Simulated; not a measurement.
Response to strain in FeS2

The parent structure is FeS₂ (space group Pnnm, No. 58; a = 4.367 Å, b = 5.333 Å, c = 3.344 Å; non-magnetic). Axes: x, y, z lie along a, b, c of the conventional cell.

Strains are applied to the cell and any free atomic positions relax; under biaxial strain the out-of-plane vector relaxes too.

The values are results of plane-wave PAW DFT at the PBEsol level (unnamed code 420 eV), scalar-relativistic without spin-orbit coupling, not measurements.

| case | volume per atom | width of the top valence band | smallest direct gap |
|---|---|---|---|
| base | 12.98 Å³ | 1.06 eV | 1.23 eV |
| biaxial strain −2.67 %, plane normal [001], relaxed out of plane | 12.48 Å³ | 0.93 eV | 1.38 eV |
| biaxial strain −2.06 %, plane normal [001], relaxed out of plane | 12.59 Å³ | 1.03 eV | 1.35 eV |
| biaxial strain −1.75 %, plane normal [001], relaxed out of plane | 12.65 Å³ | 1.07 eV | 1.33 eV |
| biaxial strain +4.24 %, plane normal [001], relaxed out of plane | 13.82 Å³ | 0.98 eV | 0.85 eV |
| isotropic strain −4.58 % | 11.28 Å³ | 1.39 eV | 1.37 eV |
| isotropic strain +0.69 % | 13.25 Å³ | 1.00 eV | 1.19 eV |

Stability against distortions was not tested. Starting moments died away, wholly or in part, for the base; another magnetic solution may exist. All final runs are without spin polarisation.
